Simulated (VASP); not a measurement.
## BaF2: transverse stress against strain

BaF2 (fluorite, Fm-3m, 19.634 Å³/atom and stress up to 0.01 GPa in the relaxed cell, cube axes along x, y and z) under an equal strain ε along x and y, with z held. PBEsol in VASP (plane waves, PAW), 600 eV, 8×8×8 Γ-centred mesh, Gaussian smearing 0.05 eV; ions are relaxed, or left where forces stay under 0.02 eV/Å, within the symmetry of each cell. Stress is positive for a compressed cell.

Here s stands for strain and y for stress zz.

| strain (%) | stress zz (GPa) |
|---|---|
| -3.00 | ? |
| -1.50 | 1.50 |
| -1.00 | 0.96 |
| -0.50 | 0.46 |
| 0.00 | 0.00 |
| 0.50 | -0.44 |
| 1.00 | -0.84 |
| 1.50 | -1.23 |

The 7 complete rows are fitted with a straight line, y against s. Means: s 0, y 0.059. About the means, the sum of products is -6.3450 and the sum of squares of s is 7.0000; the slope is their ratio. Least squares gives y = 0.059 - 0.9064·s. Residuals (row less fit): 0.081, -0.005, -0.052, -0.059, -0.046, 0.007, 0.071; standard error 0.063 (degrees of freedom: 5). The slope gives the elastic constant 2C12 = 91 ± 2 GPa (± standard error of the fit, which holds the terms cut off).

Q: What does the fit predict for y at s = -3.00, and how far is the calculated value from it?

A: y = 0.059 - 0.9064 × (-3.0) = 2.778 GPa. The calculation gives 3.34 GPa, 0.562 GPa above the prediction (12.3 % of the range of y in the table). The row lies outside the fitted rows, so this is an extrapolation. From the scatter of the fitted rows alone, a prediction at this place has a standard error of 0.099 GPa, so the miss is 5.7 times that.

A polynomial of degree 2 through the 12 other runs of the series gives 3.30 there, so most of the miss is curvature that the fit leaves out. Rows are the converged runs of the series near zero and its far end, less any whose ions stayed unrelaxed beside relaxed ones; series whose fitted rows scatter by over a few per cent of the range, as at a crossing or softening among them, aren't shown in this form. Most that stay on the fit to the last digits aren't either.
